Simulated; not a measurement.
Levels about the gap of amorphous Ti10Al12O38 (60 atoms in a cell of 745 Å³, 3.14 g/cm³; zone centre alone, so wide bands show as single levels with stretches between that a denser mesh fills), at the geometry that PBE relaxed, where it gives -1.0 GPa on a denser mesh. The participation number counts the atoms over which a state spreads; weights are charges in smoothed Voronoi cells. The levels come from a single point, so bond lengths are those of that geometry. Method of the levels: PBE, scalar-relativistic without spin-orbit coupling. Sampling: the zone centre alone; Fermi-Dirac width 0.02 eV; no spin polarisation. At PBE the lowest empty level is localised on a few atoms, mostly Ti, while the highest filled levels spread over some six to ten atoms, fewer than the filled levels just below them.

Preparation: random packing, a CHGNet melt and quench, and a DFT relaxation. O atoms were pushed apart under 1.9 Å during the dynamics, to hinder bonds among them. The hot cell was widened where its pressure passed 15 GPa and brought back towards the set density. It is the lowest in DFT energy of 2 quenches. It is a model cell: composition and starting density were chosen by hand, and all elements were melted together. No dispersion term was used. Its density started from a set value of 3.14 and ended at 3.14 g/cm³. Cooling (nominally 140 K/ps over its main leg) ran many orders faster than in experiment, which tends to leave more defects and strain. One small periodic cell is one sample of the glass; other quenches scatter about these values. The volume was held where the preparation left it and the shape relaxed, at a PBE pressure of -1.0 GPa (tension). Stress components on the final sampling reach 1.1 GPa.

| E - E(highest filled), eV | filling | participation number | largest on | weight O | weight Ti | weight Al |
|---|---|---|---|---|---|---|
| -0.48 | filled | 19.5 | O, 3 neighbours | 0.94 | 0.03 | 0.03 |
| -0.43 | filled | 16.8 | O, 2 neighbours | 0.94 | 0.04 | 0.02 |
| -0.40 | filled | 14.5 | O, 3 neighbours | 0.95 | 0.03 | 0.02 |
| -0.23 | filled | 9.4 | O, 3 neighbours | 0.95 | 0.03 | 0.03 |
| -0.13 | filled | 8.7 | O, 3 neighbours | 0.94 | 0.04 | 0.02 |
| -0.06 | filled | 6.1 | O, 2 neighbours | 0.94 | 0.04 | 0.02 |
| 0.00 | filled | 10.0 | O, 3 neighbours | 0.94 | 0.03 | 0.02 |
| 2.62 | empty | 2.3 | Ti, 6 neighbours | 0.19 | 0.79 | 0.02 |
| 2.80 | empty | 4.0 | Ti, 6 neighbours | 0.21 | 0.78 | 0.01 |
| 2.96 | empty | 5.9 | Ti, 5 neighbours | 0.20 | 0.78 | 0.02 |
| 2.99 | empty | 7.4 | Ti, 6 neighbours | 0.19 | 0.79 | 0.01 |
| 3.03 | empty | 7.5 | Ti, 6 neighbours | 0.22 | 0.77 | 0.02 |
| 3.07 | empty | 8.7 | Ti, 5 neighbours | 0.21 | 0.78 | 0.01 |
| 3.09 | empty | 7.0 | Ti, 5 neighbours | 0.20 | 0.78 | 0.02 |

Most localised among these is the empty level at +2.62 eV, on a Ti atom, which has 6 neighbours (O 1.89 Å, O 1.90 Å, O 1.97 Å, O 2.03 Å, O 2.16 Å, O 2.23 Å).
